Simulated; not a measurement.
## InP: response to strain

The reference is InP in the zinc blende structure (space group F-43m, No. 216).

```xyz
2
Lattice="0.0000 2.9535 2.9535 2.9535 0.0000 2.9535 2.9535 2.9535 0.0000" Properties=species:S:1:pos:R:3 pbc="T T T"
In     0.0000     0.0000     0.0000
P      1.4767     1.4767     1.4767
```

Cartesian axes are those of the cell as printed.

Strains are applied to the cell and any free atomic positions relax; under biaxial strain the out-of-plane vector relaxes too.

Calculations: unnamed code, r2SCAN, PAW, cutoff 500 eV, no spin-orbit coupling.

Notes on the quantities. in-plane stress: mean in-plane stress (compression positive).

```tsv
change	electron mass	in-plane stress	band gap
base	0.074 mₑ (at Γ)	–	1.03 eV
biaxial strain +0.42 %, plane normal [111], relaxed out of plane	0.071 mₑ (at Γ)	-0.6 GPa	0.96 eV
biaxial strain +0.83 %, plane normal [111], relaxed out of plane	…	…	…
biaxial strain +1.25 %, plane normal [111], relaxed out of plane	0.067 mₑ (at Γ)	-1.7 GPa	0.84 eV
biaxial strain +1.67 %, plane normal [111], relaxed out of plane	–	-2.3 GPa	0.78 eV
biaxial strain +2.08 %, plane normal [111], relaxed out of plane	0.062 mₑ (at Γ)	-2.8 GPa	0.72 eV
biaxial strain +2.50 %, plane normal [111], relaxed out of plane	0.060 mₑ (at Γ)	-3.3 GPa	0.66 eV
```

**Question.** What belongs in the blanks?

**Answer.** 
- biaxial strain +0.83 %, plane normal [111], relaxed out of plane, electron mass: 0.069 mₑ (at Γ)
- biaxial strain +0.83 %, plane normal [111], relaxed out of plane, in-plane stress: -1.2 GPa
- biaxial strain +0.83 %, plane normal [111], relaxed out of plane, band gap: 0.90 eV

Effective masses come from finite differences of ±0.01 Å⁻¹. No phonon test of stability was made.
